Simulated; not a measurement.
Consider As in the A7 type structure (space group R-3m, No. 166; a = 3.761 Å, c = 10.734 Å (hexagonal axes); layered).

It is then changed as follows: the layers are restacked (two layers a cell, second turned by 180° and shifted by 2(a₁+a₂)/3, start P6_3/mmc; shifts [u, v] are in units of the layer's in-plane vectors (at 120° in hexagonal layers), while a₁, a₂ are such vectors taken at 60°) and relaxed.

Levels (PAW): r2SCAN+rVV10 (500 eV, no spin-orbit coupling); HSE06 (420 eV, no spin-orbit coupling); HSE06+SOC (420 eV, noncollinear with spin-orbit coupling).

One geometry, relaxed with r2SCAN+rVV10, under each level:

The valence-band top lists the three highest levels at Γ (Kramers pairs under SOC), from the VBM.

| level | band gap | valence-band top at Γ |
|---|---|---|
| r2SCAN+rVV10 | 0.99 eV | – |
| HSE06 | [?] | – |
| HSE06+SOC | [?] | [?] |

Problem. Give the withheld HSE06 and HSE06+SOC results.

Solution. 
- HSE06, band gap: 1.37 eV
- HSE06+SOC, band gap: 1.34 eV
- HSE06+SOC, valence-band top at Γ: 0.00, -0.29, -0.33 eV

Single points use the geometry relaxed with r2SCAN+rVV10. The hybrid gap comes from the SCF mesh plus the semilocal run's edge points and a few special points and is an upper bound. Differences between runs with and without spin-orbit coupling are approximate. Stability against distortions to lower symmetry was not tested. No dispersion term is included in some or all runs, though the crystal is layered or molecular.
